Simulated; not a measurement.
**SiF4 (I-43m, No. 217, 5 atoms in the cell): properties by level of theory**

| level (code) | equilibrium lattice constant a (Å) | cohesive energy (eV/atom) | band gap (eV) |
|---|---|---|---|
| PBE | 5.812 | 4.99 | 7.96 |
| PBEsol | 5.658 | 5.25 | 7.96 |
| PBE0 | 5.695 | 4.85 | 11.07 |

Computed values are for a static lattice.  Band gaps are at the measured cell, lattice constants and cohesive energies at each level's own relaxed cell. SiF4 is a molecular crystal, and no dispersion correction was used, so the lattice constants lack the van der Waals attraction between molecules. The PBE and PBEsol lattice constants come from equation-of-state fits at a 520 eV cutoff, the PBE0 one from a direct cell relaxation at 460 eV with a coarser k mesh. The crystal is very soft (PBE bulk modulus about 2 GPa), so small stress errors from the finite cutoff shift the cell noticeably, and the difference between PBE0 and PBE in lattice constant is not purely an effect of the functional. The program's density-functional and Hartree–Fock values are scalar-relativistic unless marked +SOC, with PAW data made under PBE.

Caveats: the relaxation could not lower the start's symmetry, so the cell can be a saddle point above a distorted one (PBE, PBEsol, PBE0). The program's density-functional and Hartree–Fock values are scalar-relativistic unless marked +SOC, with PAW data made under PBE.

Computed values are for the static lattice.

The program is a first-principles code.
